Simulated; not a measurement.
What tensor shear ε_xy = +1.14 % does to YN

Take YN in the rock salt structure (space group Fm-3m, No. 225; a = 4.820 Å) as the base. Axes: x, y, z lie along the cube axes.

One thing is altered: a pure shear with ε_xy = ε_yx = 0.0114, atoms relaxed at fixed cell.

Computed with LDA, spin-orbit coupling left out. Settings: 12×12×12 k-points, 0.05 eV Fermi–Dirac smearing.

The volume per atom stays essentially unchanged (14.00 Å³ against 13.99 Å³) and the space group changes from Fm-3m (No. 225) to Immm (No. 71). The shortest interatomic distance is still 2.410 Å and the energy goes up by 2.9 meV/atom. The pressure (mean of the normal stresses, compression positive) is still 0.0 GPa and the band gap is still zero. The stress (xx, yy, zz, yz, xz, xy; compression positive) comes out as (0.0, 0.0, -0.1, 0.0, 0.0, -2.9) GPa (rough).

Cost of the whole job for the changed cell (relaxation, final SCF and bands): around 7 core-seconds (rough).

The mesh was chosen for an insulator and is coarse for the gapless case. Without a gap, meshes like the base's 12×12×12 leave anisotropic stresses uncertain by several tenths of a GPa, and small strain energies with them. The cells carry an imposed strain or load. Whether these cells are dynamically stable was not tested. All final runs are without spin polarisation. Gaps under 0.05 eV, about the width of the smearing, are given as zero. A zero or small gap of YN can be the functional's error rather than a property of the material.
